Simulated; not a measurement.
Consider a (001) superlattice of 4 unit cells of SrSnO3 and 4 of NaNbO3 (both in the cubic perovskite type), in-plane lattice that of SrTiO3; the first cation plane of NaNbO3 is replaced by that of SrSnO3, so both interfaces are alike; the cell holds Sr5O24Sn4Nb4Na3 (SrSnO3 and NaNbO3 held in this type, which need not be the stable form; untilted and non-polar, as the cell's symmetry holds it, where a distortion can lie lower).

Computed with PBE (plane waves to 420 eV, PAW). Scalar-relativistic, without spin–orbit coupling; the runs are not spin-polarised. Its k-point mesh 9×9×1, Fermi–Dirac width 0.05 eV.

Task: Predict its period and gap.

Result: 
- period: 33.05 Å
- in-plane lattice vector: 3.936 Å
- strain of bulk SrSnO3 held on this lattice, in plane and along the normal: -4.15 %, then +2.64 %
- strain of bulk NaNbO3 held on this lattice, in plane and along the normal: -1.00 %, then +0.36 %
- PBE gap of the superlattice by band count: none; the cell is metallic, since Sr in place of one Na brings one electron too many for filled bands (an odd count, 329 in the run), which says nothing of the gaps of the two bulk materials
- band offsets: not given, since the middle of a layer isn't like its bulk (the averaged potential bends, or planes rumple or pair)
